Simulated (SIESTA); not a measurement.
Short convergence ladders for LaAl2 (R3m, 6 atoms in the cell)

```yaml
crystal:
  lattice:
    - [0.00000, 4.04414, 4.04414]
    - [4.04414, 0.00000, 4.04414]
    - [4.04414, 4.04414, 0.00000]
  atoms:
    - { symbol: La, position: [0.00357, 0.00357, 0.00357] }
    - { symbol: La, position: [0.25000, 0.25000, 0.25000] }
    - { symbol: Al, position: [0.62500, 0.62500, 0.62500] }
    - { symbol: Al, position: [0.12500, 0.62500, 0.62500] }
    - { symbol: Al, position: [0.62500, 0.62500, 0.12500] }
    - { symbol: Al, position: [0.62500, 0.12500, 0.62500] }
```

Base method: GGA PBEsol, numerical atomic orbitals DZP, PseudoDojo PBEsol standard norm-conserving potentials (rewritten from UPF to PSML) (SIESTA 5.4.2).

Base settings: XC.functional = GGA; XC.authors = PBEsol; potentials = PseudoDojo PBEsol standard; PAO.BasisSize = DZP; PAO.EnergyShift = 0.01 Ry; MeshCutoff = 300 Ry; kgrid.MonkhorstPack = 3 3 3; OccupationFunction = FD; ElectronicTemperature = 1160.45 K; MaxSCFIterations = 150.

Core times come from one kind of shared machine, to one figure; runs under 30 s give none.

**Shifted k-point meshes**

Only quantities that move along the ladder and can be compared are tabulated.

```csv
kgrid.MonkhorstPack,free energy less the last step's (meV/atom),pressure (GPa),largest difference of a force vector from the last step's (eV/Å),core time / last (rough)
1 1 1 shifted by 0.5 0.5 0.5,227.85,0.78,4.915,0.6
3 3 3 shifted by 0.5 0.5 0.5,-1.91,1.12,0.066,0.4
5 5 5 shifted by 0.5 0.5 0.5,-0.08,1.08,0.039,0.5
7 7 7 shifted by 0.5 0.5 0.5,-0.05,1.10,0.002,0.4
10 10 10 shifted by 0.5 0.5 0.5,0.00,1.10,0.000,1
```

Coarsest kgrid.MonkhorstPack that holds the free energy within 0.5 meV/atom of the last step, with all finer ones: 5 5 5 shifted by 0.5 0.5 0.5; the step before is off by 1.9 meV/atom.

Coarsest kgrid.MonkhorstPack that holds the forces within 0.005 eV/Å of the last step, with all finer ones: 7 7 7 shifted by 0.5 0.5 0.5, at about 0.4 of the last step's time; the step before is off by 0.039 eV/Å.

Coarsest kgrid.MonkhorstPack that holds the pressure within 0.2 GPa of the last step, with all finer ones: 3 3 3 shifted by 0.5 0.5 0.5, at about 0.4 of the last step's time; the step before is off by 0.32 GPa.

**The k-point mesh at a smearing width of 0.05 eV**

In this ladder: ElectronicTemperature = 580.23 K.

The second cell is the first with its lattice scaled by 0.98.

Only quantities that move along the ladder and can be compared are tabulated.

```tsv
kgrid.MonkhorstPack	free energy less the last step's (meV/atom)	energy of the compressed cell less the first (meV/atom)	pressure (GPa)	largest difference of a force vector from the last step's (eV/Å)	core time / last (rough)
3 3 3	4.54	26.13	0.68	0.067	0.3
5 5 5	3.51	27.91	0.98	0.010	0.2
7 7 7	1.48	28.81	1.09	0.010	0.3
9 9 9	0.41	28.74	1.08	0.002	0.3
14 14 14	0.00	28.52	1.05	0.000	1
```

Coarsest kgrid.MonkhorstPack that holds the forces within 0.005 eV/Å of the last step, with all finer ones: 9 9 9, at about 0.3 of the last step's time; the step before is off by 0.010 eV/Å.

Coarsest kgrid.MonkhorstPack that holds the pressure within 0.1 GPa of the last step, with all finer ones: 5 5 5, at about 0.2 of the last step's time; the step before is off by 0.37 GPa.

Coarsest kgrid.MonkhorstPack that holds the energy of the compressed cell less the first within 2 meV/atom of the last step, with all finer ones: 5 5 5, at about 0.2 of the last step's time; the step before is off by 2.4 meV/atom.

The energy difference between the two cells stays within 1 meV/atom of the last step's from 5 5 5 on, the total only from 9 9 9 on: much of the error is common to both cells and cancels.

**The SCF threshold**

In this ladder: SCF.DM.Tolerance = default; SCF.DM.Converge = false; SCF.H.Converge = false; SCF.FreeE.Converge = true.

The mesh stays at the base's, so the ladder's end is converged at best in this setting alone.

Only quantities that move along the ladder and can be compared are tabulated.

| SCF.FreeE.Tolerance | free energy less the last step's (meV/atom) | pressure (GPa) | core time / last (rough) |
|---|---|---|---|
| 1.0E-01 eV | 3.85 | 0.15 | 0.2 |
| 1.0E-03 eV | 0.01 | 0.74 | 0.2 |
| 1.0E-05 eV | 0.00 | 0.75 | 0.3 |
| 1.0E-07 eV | 0.00 | 0.75 | 0.2 |
| 1.0E-12 eV | 0.00 | 0.75 | 1 |

Coarsest SCF.FreeE.Tolerance that holds the free energy within 0.5 meV/atom of the last step, with all finer ones: 1.0E-03 eV, at about 0.2 of the last step's time; the step before is off by 3.8 meV/atom.

Coarsest SCF.FreeE.Tolerance that holds the pressure within 0.1 GPa of the last step, with all finer ones: 1.0E-03 eV, at about 0.2 of the last step's time; the step before is off by 0.60 GPa.

On the base run: the starting cell comes from a database of computed structures (which also holds hypothetical and non-ambient phases and stackings), without a prior relaxation at this level. Its lattice was rescaled by up to half a per cent. One atom was moved a little off its site on purpose. Values carry the incompleteness of an atom-centred basis. Without a gap this mesh is coarse (it stands for a supercell whose shortest vector is 17 Å).
